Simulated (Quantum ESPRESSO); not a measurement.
Quantum ESPRESSO run on KF (P1, 2 atoms in the cell): self-consistent single point.

Level of theory: PBE, PseudoDojo standard norm-conserving (PBE) pseudopotentials (plane waves; Quantum ESPRESSO).

The change in words: atoms moved at random. Reference geometry:
```
KF
1.0
   -2.65442     0.00000     2.65442
    0.00000     2.65442     2.65442
   -2.65442     2.65442     0.00000
K F
1 1
Direct
  0.00000   0.00000   0.00000
  0.50000   0.50000   0.50000
```

Reference input (self-consistent single point, DFT, PBE, plane waves, PseudoDojo standard norm-conserving (PBE) pseudopotentials): ecutwfc = 85 Ry; occupations = smearing; smearing = fd; degauss = 0.00147 Ry; potentials = {K: K.upf, F: F.upf}; K_POINTS = automatic 9 9 9 0 0 0; conv_thr = 1e-08 Ry. This run's input differs from it in these lines:

```diff
@@ -9,4 +9,3 @@
 &system
-   ibrav = 2
-   celldm(1) = 10.03223474
+   ibrav = 0
    nat = 2
@@ -25,6 +24,10 @@
 ATOMIC_POSITIONS crystal
-K     0.00000000    0.00000000    0.00000000
-F     0.50000000    0.50000000    0.50000000
+K     0.00369600   -0.00395200    0.00406400
+F     0.49630400    0.50395200    0.49593600
 K_POINTS automatic
 9 9 9  0 0 0
+CELL_PARAMETERS angstrom
+   0.00000000     2.65441500     2.65441500
+   2.65441500     0.00000000     2.65441500
+   2.65441500     2.65441500     0.00000000
```

Output (repeated stretches shortened):

```
     Self-consistent Calculation

     iteration #  1     ecut=    85.00 Ry     beta= 0.70

     total energy              =    -109.52490933 Ry
     estimated scf accuracy    <       0.27332681 Ry

     iteration #  2     ecut=    85.00 Ry     beta= 0.70

     total energy              =    -109.57750344 Ry
     estimated scf accuracy    <       0.32549585 Ry

     iteration #  3     ecut=    85.00 Ry     beta= 0.70

     total energy              =    -109.64778881 Ry
     estimated scf accuracy    <       0.00321297 Ry

   [... 3 blocks of this kind left out ...]

     iteration #  7     ecut=    85.00 Ry     beta= 0.70

     total energy              =    -109.64835774 Ry
     estimated scf accuracy    <       0.00000002 Ry

     iteration #  8     ecut=    85.00 Ry     beta= 0.70
     End of self-consistent calculation

     Number of k-points >= 100: set verbosity='high' to print the bands.

     the Fermi energy is     5.7922 ev

!    total energy              =    -109.64835775 Ry
     estimated scf accuracy    <          3.1E-09 Ry
     smearing contrib. (-TS)   =       0.00000000 Ry
     internal energy E=F+TS    =    -109.64835775 Ry

     convergence has been achieved in   8 iterations

     Forces acting on atoms (cartesian axes, Ry/au):

     atom    1 type  1   force =    -0.00003987   -0.00279640    0.00009117
     atom    2 type  2   force =     0.00003987    0.00279640   -0.00009117

     Total force =     0.003957     Total SCF correction =     0.000004

          total   stress  (Ry/bohr**3)                   (kbar)     P=       20.45
   0.00013687  -0.00000002   0.00000000           20.13       -0.00        0.00
  -0.00000002   0.00014337   0.00000005           -0.00       21.09        0.01
   0.00000000   0.00000005   0.00013687            0.00        0.01       20.13

   JOB DONE.
```

The run converged in 8 iterations. Against the reference run the free energy stays essentially unchanged (within 1 meV/atom), the pressure hardly changes (2.02 to 2.05 GPa), the largest force goes from 0.000 to 0.072 eV/Å and the gap on the mesh stays at 6.304 eV.

The starting cell comes from a database of computed structures (which also holds hypothetical and non-ambient phases and stackings), without a prior relaxation at this level. For this run, on top of that: atoms moved at random.

Cost on one core of a shared machine: roughly 2 min.
